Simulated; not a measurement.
System: NaNbO₃ (Pm-3m, No. 221, 5 atoms in the cell; start mp-3136; high-temperature phase). Method: dielectric-dependent PBEsol hybrid (plane waves, PAW).

Numerical settings: plane-wave cutoff 460 eV, 6×6×6 k mesh, Fermi–Dirac smearing 0.01 eV, no spin polarisation, scalar-relativistic PAW data made under PBE.

Cell (relaxed with PBEsol):

```xyz
5
Lattice="3.9445 0.0000 0.0000 0.0000 3.9445 0.0000 0.0000 0.0000 3.9445" Properties=species:S:1:pos:R:3 pbc="T T T"
Na     0.0000     0.0000     0.0000
Nb     1.9722     1.9722     1.9722
O      1.9722     1.9722     0.0000
O      0.0000     1.9722     1.9722
O      1.9722     0.0000     1.9722
```

**Question.** Estimate the band gap and smallest direct gap on the k points sampled that the calculation returns.

**Answer.** 
- band gap = 2.93 eV (on the SCF k mesh)
- smallest direct gap on the k points sampled = 3.73 eV

Note: held by symmetry at 0 K, a high-temperature phase can be a saddle point; cell and atoms aren't relaxed at this level (pressure -3.4 GPa).

Spin–orbit coupling is not included.

Computed values are for the static lattice.

A start named mp-… is a Materials Project structure, which need not be a measured phase.

The program is a quantum-chemistry and plane-wave code.
